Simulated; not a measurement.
PBE and r2SCAN on defects in fcc Ir

Formation energies from pure Ir and from alpha boron; graphite; ½ Cl2; ½ F2; ½ O2 (triplet), every term with the same functional: PBE relaxations, and r2SCAN in PBE's cell and at PBE's places, which aren't its own minimum, while each reference phase is relaxed with its own functional.

Columns by functional: PBE, PAW; r2SCAN on PBE geometries, PAW. Neutral supercells at the host's relaxed lattice constants (Ir 32 sites, 6×6×6 shifted k-points), energies extrapolated to zero smearing, cell size and k-points not converged, no vibrational terms, no spin–orbit coupling. The fixed cell raises the energies of self-interstitials and interstitial Cl in Ir, interstitial F in Ir, interstitial O in Ir (neighbours pushed by over 0.15 Å), by an amount not measured here. The defect cells aren't spin-polarised. The reference for O is spin-polarised. Semilocal functionals overbind O2, which shifts all values for O alike. Graphite stands without a dispersion term. The relaxations kept the symmetry of the starting sites, so a site may be a saddle.

```tsv
defect	E_f, PBE (eV)	E_f, r2SCAN (eV)
B interstitial (octahedral)	0.84	0.53
C interstitial (octahedral)	2.61	2.41
B on the Ir site	2.74	3.00
Cl on the Ir site	4.37	4.43
O interstitial (octahedral)	4.88	4.57
F interstitial (octahedral)	6.23	withheld
Cl interstitial (octahedral)	8.89	8.26
Ir interstitial started as a split pair with Ir (split with Ir along <100>)	10.48	9.61
```

Question: Fit a straight line y = a + b·x to the 7 complete rows (x: E_f, PBE (eV); y: E_f, r2SCAN (eV)) and predict the withheld row, F interstitial (octahedral).

Answer: Means x̄ = 4.973, ȳ = 4.687; Σ(x − x̄)² = 73.694, Σ(x − x̄)(y − ȳ) = 67.601; so b = 0.9173 and a = ȳ − b·x̄ = 0.1255, with R² = 0.99 and a root-mean-square residual of 0.23. At x = 6.23 the line gives ȳ + b(x − x̄) = 5.84.

The run for F interstitial (octahedral) gave 5.70, so the line lies 0.14 too high.

Over all 8 rows r2SCAN less PBE is -0.32 eV on average (median -0.31, from -0.87 to 0.26); the rows are of unlike kinds, so the high R² of such a line mostly reflects the spread of x.
